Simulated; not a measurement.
**ZnO: pressure series**

The parent structure is ZnO (space group P4_2/mnm, No. 136; a cell from a computed database, its experimental status unchecked).

```xyz
8
Lattice="5.5156 0.0000 0.0000 0.0000 5.5156 0.0000 0.0000 0.0000 3.2401" Properties=species:S:1:pos:R:3 pbc="T T T"
Zn     1.0036     1.0036     1.6201
Zn     4.5120     4.5120     1.6201
Zn     1.7542     3.7614     0.0000
Zn     3.7614     1.7542     0.0000
O      4.5123     1.0034     1.6201
O      1.0034     4.5123     1.6201
O      1.7545     1.7545     0.0000
O      3.7612     3.7612     0.0000
```

Cell and atoms are relaxed at each pressure.

The values are results of an electronic-structure code, PBEsol, PAW, cutoff 420 eV, no SOC, not measurements.

Notes on the quantities. hole mass: principal values.

```
variant           volume per atom  band gap  c/a ratio                 hole mass
----------------  ---------------  --------  ---------  ------------------------
base                     12.32 Å³   0.70 eV      0.587  0.14, 2.4, 2.4 mₑ (at Γ)
pressure −2 GPa          12.52 Å³   0.68 eV      0.584                         –
pressure −1 GPa          12.42 Å³   0.69 eV      0.586  0.14, 2.2, 2.2 mₑ (at Γ)
pressure 0.3 GPa         12.29 Å³   0.71 eV      0.588  0.14, 2.4, 2.4 mₑ (at Γ)
pressure 0.7 GPa         12.26 Å³   0.71 eV      0.588  0.14, 2.5, 2.5 mₑ (at Γ)
pressure 1.5 GPa         12.18 Å³   0.72 eV      0.590  0.14, 2.4, 2.4 mₑ (at Γ)
pressure 3 GPa           12.05 Å³   0.74 eV      0.593  0.15, 2.3, 2.3 mₑ (at Γ)
pressure 5 GPa           11.88 Å³   0.77 eV      0.598  0.15, 2.3, 2.3 mₑ (at Γ)
pressure 7.5 GPa         11.67 Å³   0.82 eV      0.605  0.16, 2.3, 2.3 mₑ (at Γ)
pressure 10 GPa          11.47 Å³   0.88 eV      0.615                         –
```

Load acts through the strain it causes; cell and atoms are relaxed under it. Masses are band curvatures over ±0.01 Å⁻¹ around the edge. Over so short a step the two heavy masses carry numerical noise, and their small changes from row to row are no trend. Whether these cells are dynamically stable was not tested. Competing high-pressure phases were not computed. This is not the structure that ZnO has at room temperature and ambient pressure.
